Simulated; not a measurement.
```xyz
16
Lattice="4.0642 0.0000 0.0000 0.0000 4.0642 0.0000 0.0000 0.0000 22.9314" Properties=species:S:1:pos:R:3 pbc="T T T"
Al     0.0000     0.0000    -0.0009
As     2.0321     0.0000     1.4268
Al     2.0321     2.0321     2.8546
As     0.0000     2.0321     4.2768
Ga     0.0000     0.0000     5.7175
As     2.0321     0.0000     7.1526
Ga     2.0321     2.0321     8.5868
As     0.0000     2.0321    10.0219
Ga     0.0000     0.0000    11.4572
As     2.0321     0.0000    12.8926
Ga     2.0321     2.0321    14.3279
As     0.0000     2.0321    15.7632
Ga     0.0000     0.0000    17.1983
As     2.0321     0.0000    18.6326
Ga     2.0321     2.0321    20.0676
As     0.0000     2.0321    21.5084
```

Level of theory: PBE (plane waves to 420 eV, PAW). Spin–orbit coupling is left out; PBE gaps are too small against experiment. Its k-point mesh 8×8×2, Fermi–Dirac width 0.01 eV.

**Question.** This cell holds two materials in layers. Name them, and give its gap.

**Answer.** A (001) superlattice of 2 double layers of AlAs and 6 of GaAs (both in the zinc blende type), in-plane lattice that of GaAs; the cell holds Al2As8Ga6.
The strain of bulk AlAs held on this lattice, in plane and along the normal is +0.33 %, then -0.33 % and the PBE gap of the superlattice over the mesh and listed points off it is 0.50 eV.
